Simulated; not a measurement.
The structure below was relaxed with the program, r2SCAN, PAW, cutoff 500 eV, no spin-orbit coupling, at pressure 2.1 GPa.

```
CELL_PARAMETERS angstrom
      0.00000     3.05272     3.05272
      3.05272     0.00000     3.05272
      3.05272     3.05272     0.00000
ATOMIC_POSITIONS crystal
  Se 0.25000 0.25000 0.25000
  Hg 0.00000 0.00000 0.00000
```

Q: Find the space group and the Wyckoff positions.

A: Space group F-43m (No. 216); a = 6.1054 Å, b = 6.1054 Å, c = 6.1054 Å, α = 90.00°, β = 90.00°, γ = 90.00°

```json
[
 {"atom": "Se", "site": "4d", "symmetry": "-43m", "x": "0.7500", "y": "0.7500", "z": "0.7500"},
 {"atom": "Hg", "site": "4a", "symmetry": "-43m", "x": "0.0000", "y": "0.0000", "z": "0.0000"}
]
```

Q: Describe the coordination.

A: The crystal has 8 atoms in its conventional cell. Lattice parameters: a = b = c = 6.1054 Å, α = β = γ = 90.00°. Se is surrounded by 4 Hg at 2.644 Å (tetrahedral). Hg has 4 Se at 2.644 Å (tetrahedral). (Neighbours: up to the widest gap in distance over summed covalent radii, below 1.35, at either atom; cation-cation and far metal-metal contacts left out.)

Spin-orbit coupling, missing from the scalar runs, can matter with Hg. Load acts through the strain it causes; cell and atoms are relaxed under it. Whether these cells are dynamically stable was not tested. Tetrahedral semiconductors of this kind turn to denser phases somewhere between about 1 and 50 GPa; those were not computed, so compressed cells here can lie past the real transition. All final runs are without spin polarisation. The cell was made from HgSe in the zinc blende structure (space group F-43m, No. 216) by this change: pressure 2.1 GPa.
